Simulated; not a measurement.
Formation energy of the localised charge states of S on the O site in metastable alpha Ga2O3 (start: the O site; 120-site cell, 2×2×2 Γ-centred sampling) against the Fermi level, Ga-rich (Δμ(O) = -2.99 eV, Δμ(S) = -1.33 eV, bounded by GaS (P6_3/mmc); only phases computed here count, gases as isolated molecules at 0 K). Method: PBE, PAW (plane waves to 420 eV).

Charges with a result: +1, 0, −1. Others weren't obtained, and one of them could lie lower, also by skipping a charge.

Details: 120-site cell; 2×2×2 Γ-centred k-points; host gap 2.40 eV; charged states image-corrected; energies good to tenths of an eV; flagged in the runs: a host whose relaxation on this sampling wasn't shown to rest.

Left out: charge −1 (carrier in host band states).

| E_F − E_VBM (eV) | q = +1 | q = 0 |
|---|---|---|
| 0.00 | 1.97 | 2.44 |
| 0.30 | 2.27 | 2.44 |
| 0.60 | 2.57 | 2.44 |
| 0.90 | 2.87 | 2.44 |
| 1.20 | 3.17 | 2.44 |
| 1.50 | 3.47 | 2.44 |
| 1.80 | 3.77 | 2.44 |
| 2.10 | 4.07 | 2.44 |
| 2.40 | 4.37 | 2.44 |

Crossings of the lowest lines: (+1/0) at 0.47 eV.
